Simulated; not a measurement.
SmMg3 (Fm-3m, No. 225), treated with PBE (plane waves, PAW).

Run with plane-wave cutoff 500 eV, spin-polarised start, scalar-relativistic PAW data made under PBE.

Computed at the level's own relaxed cell.

Task: Estimate the volume per atom and equilibrium lattice constant a that the calculation returns.

Result: 
* **volume per atom**: 26.21 Å³/atom
* **equilibrium lattice constant a**: 7.485 Å

Note: the magnetic order was assumed, not searched for or taken from measurement; the 4f shell is treated without U or exact exchange, so its levels and filling can be wrong.

Spin–orbit coupling is not included.

Computed values are for the static lattice.

Computing time: around 4 core-minutes (rough).
